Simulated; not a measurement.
Consider the following.

```xyz
2
Lattice="2.5965 0.0000 0.0000 0.0000 2.5965 0.0000 1.2983 -1.2983 1.7875" Properties=species:S:1:pos:R:3 pbc="T T T"
N      1.2983     0.0000     0.8937
B      0.0000     0.0000     0.0000
```

No spin polarisation.

Calculations: plane-wave PAW DFT at the PBEsol level (unnamed code 420 eV), scalar-relativistic without spin-orbit coupling. Settings: 16×16×16 k-points, 0.05 eV Fermi–Dirac smearing.

**Question.** Predict the band gap, in-plane stress, smallest direct gap and valence-band top at Γ.

**Answer.** The band gap is 3.81 eV and the mean in-plane stress (compression positive) is -15.3 GPa. The smallest direct gap comes out as 8.39 eV and the valence-band top at Γ (three highest levels, from the VBM) is 0.00, -0.25, -0.25 eV.

The cells carry an imposed strain or load. No phonon test of stability was made. The cell was made from BN in the zinc blende structure (space group F-43m, No. 216) by this change: biaxial strain +1.84 %, plane normal [001], relaxed out of plane.
